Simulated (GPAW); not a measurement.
Short convergence ladders for a (100) slab of CdS (cut from a parent of space group no. 186; 8 atoms in the cell)

```yaml
crystal:
  lattice:
    - [4.15242, 0.00000, 0.00000]
    - [0.00000, 6.74016, 0.00000]
    - [0.00000, 0.00000, 19.99350]
  atoms:
    - { symbol: Cd, position: [0.00000, 0.00000, 0.47002] }
    - { symbol: Cd, position: [0.00000, 0.50000, 0.35011] }
    - { symbol: S, position: [0.00000, 0.37700, 0.47002] }
    - { symbol: S, position: [0.00000, 0.87700, 0.35011] }
    - { symbol: Cd, position: [0.50000, 0.00000, 0.64989] }
    - { symbol: Cd, position: [0.50000, 0.50000, 0.52998] }
    - { symbol: S, position: [0.50000, 0.37700, 0.64989] }
    - { symbol: S, position: [0.50000, 0.87700, 0.52998] }
```

Base method: PBEsol, GPAW PAW datasets PBEsol (made by gpaw-setup) (plane waves; GPAW).

Base settings: mode = pw; ecut = 600 eV; xc = PBEsol; kpts = 3 2 1; mesh shift (steps) = 0 0 0; occupations.name = fermi-dirac; occupations.width = 0.02 eV; nbands = -16; convergence.forces = 0.001 eV/Å; symmetry.symmorphic = false.

The count of work is k-points × plane waves × bands × iterations; it is no time. Core times come from one kind of shared machine, to one figure; runs under 30 s give none.

**The vacuum**

The mesh stays at the base's, so the ladder's end is converged at best in this setting alone.

Only quantities that move along the ladder and can be compared are tabulated.

| vacuum between outermost atoms (Å) | free energy less the last step's (meV/atom) | largest difference of a force vector from the last step's (eV/Å) | count of work / last | core time / last (rough) |
|---|---|---|---|---|
| 3.0 | -146.62 | 0.993 | 0.28 | 0.5 |
| 5.0 | -12.19 | 0.057 | 0.28 | 0.5 |
| 7.0 | -1.80 | 0.008 | 0.36 | 0.5 |
| 14.0 | 0.02 | 0.001 | 0.58 | 0.6 |
| 30.0 | 0.00 | 0.000 | 1.0 | 1 |

Smallest vacuum between outermost atoms (Å) that holds the forces within 0.01 eV/Å of the last step, with all finer ones: 7.0, at 0.36 of the last step's count of work; the step before is off by 0.057 eV/Å.

Smallest vacuum between outermost atoms (Å) that holds the free energy within 0.5 meV/atom of the last step, with all finer ones: 14.0; the step before is off by 1.8 meV/atom.

**The k-point mesh**

Only quantities that move along the ladder and can be compared are tabulated.

```tsv
kpts	free energy less the last step's (meV/atom)	largest difference of a force vector from the last step's (eV/Å)	count of work / last	core time / last (rough)
2 1 1	-1.51	0.290	0.19	0.3
3 2 1	1.06	0.113	0.37	0.6
4 3 1	-0.11	0.021	0.46	0.9
5 3 1	-0.82	0.017	0.54	0.7
7 4 1	0.00	0.000	1.0	1
```

Coarsest kpts that holds the free energy within 0.5 meV/atom: not settled: the last two steps still differ by 0.82 meV/atom, over half the tolerance, so the ladder does not show it.

Coarsest kpts that holds the forces within 0.01 eV/Å: not settled: the last two steps still differ by 0.017 eV/Å, over half the tolerance, so the ladder does not show it.

**The plane-wave cutoff**

The mesh stays at the base's, so the ladder's end is converged at best in this setting alone.

Only quantities that move along the ladder and can be compared are tabulated.

```csv
ecut,free energy less the last step's (meV/atom),count of work / last,core time / last (rough)
300 eV,239.13,0.12,0.1
360 eV,119.36,0.16,0.1
420 eV,42.17,0.22,0.2
600 eV,3.27,0.37,0.3
1200 eV,0.00,1.0,1
```

Coarsest ecut that holds the free energy within 5 meV/atom: not settled: the last two steps still differ by 3.3 meV/atom, over half the tolerance, so the ladder does not show it.

On the base run: the starting cell has typed, rounded lattice constants, without a prior relaxation at this level. The slab is cut from that crystal, and its faces are unrelaxed. The cut breaks two bonds of each outermost atom, where the usual (100) termination of wurtzite breaks only one, so these are not the faces of an ordinary CdS (100) surface. Its lattice was rescaled by up to half a per cent. Spin polarisation is off, though cut faces can carry moments; the slab shows no gap. In the base run, forces exceed 1 eV/Å. Without a gap this mesh is coarse (it stands for a supercell whose shortest in-plane vector is 12 Å).
